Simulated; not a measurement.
A structure of TaS2 on TaS2 (TaS2 trigonal-prismatic (1H); facing atoms over hollows or bridges) off equilibrium:

```xyz
6
Lattice="3.3128 0.0000 0.0000 -1.6564 2.8690 0.0000 0.0000 0.0000 27.5800" Properties=species:S:1:pos:R:3 pbc="T T T"
S      1.6564     0.9563     9.0000
Ta     0.0000     1.9127    10.5700
S      1.6564     0.9563    12.1400
S      1.3803     2.3908    15.4400
Ta     1.3803     0.4782    17.0100
S      1.3803     2.3908    18.5800
```

Computed with PBE+D3(BJ) (plane waves to 420 eV, PAW). Scalar-relativistic, without spin–orbit coupling; the runs are not spin-polarised. Its k-point mesh 15×15×1, Fermi–Dirac width 0.05 eV. A dipole correction is on.

### Question
What forces act on the atoms (eV/Å, in the order given)?

### Answer
```
atom      Fx      Fy      Fz
----  ------  ------  ------
S1     0.001   0.001   0.046
Ta2    0.000  -0.002   0.102
S3    -0.001  -0.020  -0.028
S4    -0.001   0.019   0.025
Ta5    0.000   0.001  -0.091
S6     0.001   0.001  -0.053
```
